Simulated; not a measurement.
Cost and result by functional for the adsorption energy of NH3 on the 1x1 (111) surface of fcc Cu, one in a 2x2 cell, started at the site 'top Cu', in the program (plane waves, PAW). Single points on the PBE structure, on one kind of machine; costs are rough ratios of the slab run's core time (references not counted) to the cheapest single point. r2SCAN's cost holds its higher cutoff (500 against 420 eV). Differences are taken against r2SCAN for comparison alone: no measured value is at hand, so the table doesn't rank accuracy.

Slab: 20 atoms, 6.2 Å thick at the start under the adsorbate (thin: gaps and levels are the slab's own); k 6x6x1, smearing 0.1 eV, dipole-corrected; 8 atoms held, the rest relaxed; held to the start's symmetry, so lower structures may exist; no spin, no spin-orbit, no U, no dispersion correction. At the end it is bonded to Cu. In PBE it is, or lies within 0.03 eV of, the lowest of the starts that converged. These notes are the PBE run's. Adsorption energies are against NH3(g). A negative adsorption energy means that the adsorbate is more stable on the surface than in its reference.

| functional | relative cost | adsorption energy (eV) | less r2SCAN (eV) |
|---|---|---|---|
| RPBE | 1 | -0.02 | 0.39 |
| r2SCAN | 2 | -0.41 | 0.00 |
| PBE (the relaxed run's value) | – | -0.26 | 0.15 |

The values span 0.39 eV, while the single points' costs differ by a factor of roughly 2. Differences are of unrounded values.

The program is a quantum-chemistry and plane-wave code.
